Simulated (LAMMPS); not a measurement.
Surface tension of liquid SiC over temperature.

All values are model results, not measurements: classical MD, pair style edip/multi, file SiC.edip, run in LAMMPS.

| T (K) | surface tension | excess energy |
|---|---|---|
| 2900 | 0.33 ± 0.05 N/m | 0.17 J/m² |
| 3330 | 0.24 ± 0.03 N/m | 0.23 J/m² |
| 3920 | 0.27 ± 0.03 N/m | 0.41 J/m² |

Caution: at ambient pressure real SiC sublimes or decomposes before or as it melts, so this liquid is the model's.

Errors shown are sampling errors alone.
